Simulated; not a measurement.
# Hf, element substitutions

Base system: Hf in the hcp (Mg type) structure (space group P6_3/mmc, No. 194; a = 3.159 Å, c = 5.000 Å).

Each row replaces one element on all its sites; cell and atoms are relaxed.

Method: PBEsol (PAW, no SOC).

Candidates:
(a) Hf → Ta
(b) Hf → Ti
(c) Hf → Sm

Base values:

The volume per atom is 21.61 Å³.

**Question.** Order them by volume per atom, highest first.

**Answer.** (c) Hf → Sm (35.03 Å³), (a) Hf → Ta (18.11 Å³), (b) Hf → Ti (16.73 Å³)

The magnetic state is the one reached from the starting moments; lower states were not searched for. Sm was run ferromagnetic and ended with site moments of 6.1 μB, more than the 5 μB spin moment of a trivalent 4f⁵ shell, whereas real Sm metal is trivalent; its volume belongs to this state, and other f-shell states were not checked. Swap products keep the parent's hcp structure, which is hypothetical for Ta (bcc in nature) and Sm (a different close-packed stacking); stability was not tested. Run without spin polarisation: Hf, Ta and Ti.
